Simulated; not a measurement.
KF: response to strain

Take KF in the rock salt structure (space group Fm-3m, No. 225) as the base.

```
KF
1.0
    0.00000     2.71037     2.71037
    2.71037     0.00000     2.71037
    2.71037     2.71037     0.00000
K F
1 1
Cartesian
  0.00000   0.00000   0.00000
  2.71037   2.71037   2.71037
```

Cartesian axes are those of the cell as printed.

Strains are applied to the cell and any free atomic positions relax.

Computed with an electronic-structure code, PBE, PAW, cutoff 420 eV, no SOC.

Notes on the quantities. energy relative to the base: free energy F.

```csv
uniaxial strain ε_zz (%),energy relative to the base (meV/atom)
0,0.0
0.5,0.1
1.5,?
2.5,2.0
3,2.8
```

Task: Fit ΔE = Aε² + Bε³ (ε in %) to the rows shown and predict the withheld row.

Result: Least squares on the printed values gives A = 0.367 and B = -0.019 meV/atom (largest residual 0.0 meV/atom); this predicts 0.8 meV/atom, and the run gives 0.8 meV/atom, in agreement.

No phonon test of stability was made.
